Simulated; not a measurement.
Worked example: self-consistent single point of Ge3N4 (Fd-3m, 14 atoms in the cell) in the unnamed code.

Method of the run: HSE06, PAW files made with PBE (plane waves; the unnamed code).

```yaml
crystal:
  lattice:
    - [0.00000, 4.05359, 4.05359]
    - [4.05359, 0.00000, 4.05359]
    - [4.05359, 4.05359, 0.00000]
  atoms:
    - { symbol: Ge, position: [0.62500, 0.62500, 0.62500] }
    - { symbol: Ge, position: [0.12500, 0.62500, 0.62500] }
    - { symbol: Ge, position: [0.62500, 0.62500, 0.12500] }
    - { symbol: Ge, position: [0.62500, 0.12500, 0.62500] }
    - { symbol: Ge, position: [0.00000, 0.00000, 0.00000] }
    - { symbol: Ge, position: [0.25000, 0.25000, 0.25000] }
    - { symbol: N, position: [0.38316, 0.85052, 0.38316] }
    - { symbol: N, position: [0.86684, 0.86684, 0.86684] }
    - { symbol: N, position: [0.85052, 0.38316, 0.38316] }
    - { symbol: N, position: [0.86684, 0.86684, 0.39948] }
    - { symbol: N, position: [0.38316, 0.38316, 0.85052] }
    - { symbol: N, position: [0.39948, 0.86684, 0.86684] }
    - { symbol: N, position: [0.38316, 0.38316, 0.38316] }
    - { symbol: N, position: [0.86684, 0.39948, 0.86684] }
```

Reference input (self-consistent single point, DFT, PBE0, plane waves, PAW files made with PBE): basis.ecutwfc = 420 eV; kpoints.mp_grid.grid = 3 3 3; hamiltonian.xc = pbe0; hamiltonian.pseudopotentials = {kind: paw} (the program's default PAW files); scf.occupations.method = gaussian; scf.occupations.width = 0.01 eV. This run's input differs from it in these lines:

Unnamed-code input:
```diff
@@ -26,3 +26,3 @@
 hamiltonian:
-  xc: pbe0
+  xc: hse06
   pseudopotentials: { paw: { folder: ./paw }, kind: paw }
```

The program printed (abridged):

```
   [... inner SCF lines left out ...]
SCF 1 stopped early in 5 iterations: F = -28839.981863 eV  dr2 = 8.66e-5
Functional: x = pbe(κ = 0.804, μ = 0.2195149727645171) + 0.25 (exact − pbe) at short range (hse, ω = 0.20786987370883472 Å⁻¹), c = pbe(β = 0.06672455060314922); HSE06 as pw.x's `hse` composes it (authors' and Libxc's form: `xc: wpbeh`)
Exchange kernel: α = 0.2500, screened, ω = 0.2079 Å⁻¹, Wigner–Seitz truncation, v(0) = 1035.2973 eV·Å³, q-mesh 3×3×3, nearest image of the exchange supercell L = 17.20 Å, pair-density grid 24×24×24, without the augmentation charges, whose exchange [...]
   [... lines left out ...]
hybrid outer 2: dexx = +1.996e-6 eV, tail = 9.30e-8 eV, Δε = 3.32e-3 eV (about 8.98e-5 eV left of the loop's levels), ΔF = 3.37e-3 eV/Å (tail 6.32e-4)
Exchange kernel: α = 0.2500, screened, ω = 0.2079 Å⁻¹, Wigner–Seitz truncation, v(0) = 1035.2973 eV·Å³, q-mesh 3×3×3, nearest image of the exchange supercell L = 17.20 Å, pair-density grid 24×24×24, without the augmentation charges, whose exchange [...]
SCF 4 converged in 2 iterations: F = -28845.403321 eV  dr2 = 3.00e-10
hybrid outer 3: dexx = +1.581e-9 eV, tail = 4.35e-9 eV, Δε = 1.44e-4 eV (about 4.65e-5 eV left of the loop's levels), ΔF = 6.34e-5 eV/Å (tail 8.61e-5)
hybrid SCF converged: 3 outer / 14 inner (+5 warm-up), last move |dexx| = 1.58e-9 eV, tail = 4.35e-9 eV
Stability not checked (fock_operator)
Free energy (F): -28845.403321 eV
Frozen-core exchange: fock
Internal energy: -28845.403321 eV  (E = F + TS)
E sigma→0 (E₀):  -28845.403321 eV
Fermi energy:    13.760721 eV
--- Forces (eV/Å), atoms counted from 1 ---
  atom   1  Ge    -0.00000000    -0.00000000    -0.00000000
  atom   2  Ge    -0.00000000     0.00000000     0.00000000
  atom   3  Ge     0.00000000    -0.00000000     0.00000000
  atom   4  Ge    -0.00000000     0.00000000    -0.00000000
   [... lines left out ...]
  atom  14  N     -0.11154142     0.11154142    -0.11154142
--- Stress (GPa, compression-positive) ---
        8.692230      -0.000000      -0.000000
       -0.000000       8.692230       0.000000
       -0.000000       0.000000       8.692230
  P = ⅓ Tr σ = 8.6922 GPa (86.922 kbar)
  The stress holds the Pulay correction. Without it, at fixed plane waves, as pw.x and ABINIT print it: P = 8.3150 GPa
```

The run converged, with 19 iterations in all over 4 SCF loops. Against the reference run the pressure moves little (8.61 to 8.69 GPa), the largest force goes from 0.199 to 0.193 eV/Å and the gap on the mesh goes from 4.378 to 3.647 eV.

The starting cell comes from a database of computed structures (which also holds hypothetical and non-ambient phases and stackings), without a prior relaxation at this level. Its lattice was rescaled by a random factor within 2.5 % of one. With a pressure of about 9 GPa the cell is away from its equilibrium volume at this level. The unnamed code's pressure includes its estimate of the finite-basis (Pulay) stress.

Cost on one core of a shared machine: roughly 70 s.
